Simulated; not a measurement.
Start of a relaxation of (Ge)8/(ZnSe)10 zinc blende (110) superlattice on GaAs (the substrate's cell is 0.1 % off cubic on its mesh, so the two in-plane strains differ):

```yaml
crystal:
  lattice:
    - [4.06417, 0.00000, 0.00000]
    - [0.00000, 5.74176, 0.00000]
    - [0.00000, 0.00000, 36.56550]
  atoms:
    - { symbol: Ge, position: [0.00000, 0.00000, 0.00000] }
    - { symbol: Ge, position: [0.50000, 0.25000, 0.00000] }
    - { symbol: Ge, position: [0.50000, 0.50000, 0.05574] }
    - { symbol: Ge, position: [0.00000, 0.75000, 0.05574] }
    - { symbol: Ge, position: [0.00000, 0.00000, 0.11148] }
    - { symbol: Ge, position: [0.50000, 0.25000, 0.11148] }
    - { symbol: Ge, position: [0.50000, 0.50000, 0.16721] }
    - { symbol: Ge, position: [0.00000, 0.75000, 0.16721] }
    - { symbol: Ge, position: [0.00000, 0.00000, 0.22295] }
    - { symbol: Ge, position: [0.50000, 0.25000, 0.22295] }
    - { symbol: Ge, position: [0.50000, 0.50000, 0.27869] }
    - { symbol: Ge, position: [0.00000, 0.75000, 0.27869] }
    - { symbol: Ge, position: [0.00000, 0.00000, 0.33443] }
    - { symbol: Ge, position: [0.50000, 0.25000, 0.33443] }
    - { symbol: Ge, position: [0.50000, 0.50000, 0.39017] }
    - { symbol: Ge, position: [0.00000, 0.75000, 0.39017] }
    - { symbol: Zn, position: [0.00000, 0.00000, 0.44574] }
    - { symbol: Se, position: [0.50000, 0.25000, 0.44574] }
    - { symbol: Zn, position: [0.50000, 0.50000, 0.50115] }
    - { symbol: Se, position: [0.00000, 0.75000, 0.50115] }
    - { symbol: Zn, position: [0.00000, 0.00000, 0.55656] }
    - { symbol: Se, position: [0.50000, 0.25000, 0.55656] }
    - { symbol: Zn, position: [0.50000, 0.50000, 0.61197] }
    - { symbol: Se, position: [0.00000, 0.75000, 0.61197] }
    - { symbol: Zn, position: [0.00000, 0.00000, 0.66738] }
    - { symbol: Se, position: [0.50000, 0.25000, 0.66738] }
    - { symbol: Zn, position: [0.50000, 0.50000, 0.72279] }
    - { symbol: Se, position: [0.00000, 0.75000, 0.72279] }
    - { symbol: Zn, position: [0.00000, 0.00000, 0.77820] }
    - { symbol: Se, position: [0.50000, 0.25000, 0.77820] }
    - { symbol: Zn, position: [0.50000, 0.50000, 0.83361] }
    - { symbol: Se, position: [0.00000, 0.75000, 0.83361] }
    - { symbol: Zn, position: [0.00000, 0.00000, 0.88902] }
    - { symbol: Se, position: [0.50000, 0.25000, 0.88902] }
    - { symbol: Zn, position: [0.50000, 0.50000, 0.94443] }
    - { symbol: Se, position: [0.00000, 0.75000, 0.94443] }
```

Level of theory: PBE (plane waves to 420 eV, PAW). No spin–orbit coupling. Its k-point mesh 8×6×1, Fermi–Dirac width 0.01 eV.

Held fixed: cell quantities a, b, angles; free forces relaxed under 0.02 eV/Å.

### Question
What does it relax into, and how much energy is released?

### Answer
The energy falls by 0.252 eV, and the end has space group Pmn2_1, which the start had and the run cannot lower.

```yaml
crystal:
  lattice:
    - [4.06417, 0.00000, 0.00000]
    - [0.00000, 5.74176, 0.00000]
    - [0.00000, 0.00000, 36.66484]
  atoms:
    - { symbol: Ge, position: [0.00000, 0.99322, 0.00288] }
    - { symbol: Ge, position: [0.50000, 0.24085, 0.99833] }
    - { symbol: Ge, position: [0.50000, 0.46682, 0.05608] }
    - { symbol: Ge, position: [0.00000, 0.71758, 0.05574] }
    - { symbol: Ge, position: [0.00000, 0.97091, 0.11122] }
    - { symbol: Ge, position: [0.50000, 0.22180, 0.11196] }
    - { symbol: Ge, position: [0.50000, 0.47024, 0.16759] }
    - { symbol: Ge, position: [0.00000, 0.72126, 0.16693] }
    - { symbol: Ge, position: [0.00000, 0.97024, 0.22258] }
    - { symbol: Ge, position: [0.50000, 0.22126, 0.22324] }
    - { symbol: Ge, position: [0.50000, 0.47091, 0.27894] }
    - { symbol: Ge, position: [0.00000, 0.72180, 0.27821] }
    - { symbol: Ge, position: [0.00000, 0.96682, 0.33409] }
    - { symbol: Ge, position: [0.50000, 0.21758, 0.33443] }
    - { symbol: Ge, position: [0.50000, 0.49322, 0.38729] }
    - { symbol: Ge, position: [0.00000, 0.74085, 0.39183] }
    - { symbol: Zn, position: [0.00000, 0.00242, 0.44420] }
    - { symbol: Se, position: [0.50000, 0.26454, 0.44629] }
    - { symbol: Zn, position: [0.50000, 0.52616, 0.50163] }
    - { symbol: Se, position: [0.00000, 0.77359, 0.50219] }
    - { symbol: Zn, position: [0.00000, 0.02230, 0.55744] }
    - { symbol: Se, position: [0.50000, 0.27168, 0.55658] }
    - { symbol: Zn, position: [0.50000, 0.52197, 0.61200] }
    - { symbol: Se, position: [0.00000, 0.77132, 0.61248] }
    - { symbol: Zn, position: [0.00000, 0.02194, 0.66769] }
    - { symbol: Se, position: [0.50000, 0.27139, 0.66728] }
    - { symbol: Zn, position: [0.50000, 0.52194, 0.72248] }
    - { symbol: Se, position: [0.00000, 0.77139, 0.72289] }
    - { symbol: Zn, position: [0.00000, 0.02197, 0.77817] }
    - { symbol: Se, position: [0.50000, 0.27132, 0.77769] }
    - { symbol: Zn, position: [0.50000, 0.52230, 0.83272] }
    - { symbol: Se, position: [0.00000, 0.77168, 0.83359] }
    - { symbol: Zn, position: [0.00000, 0.02616, 0.88854] }
    - { symbol: Se, position: [0.50000, 0.27359, 0.88797] }
    - { symbol: Zn, position: [0.50000, 0.50242, 0.94597] }
    - { symbol: Se, position: [0.00000, 0.76454, 0.94388] }
```
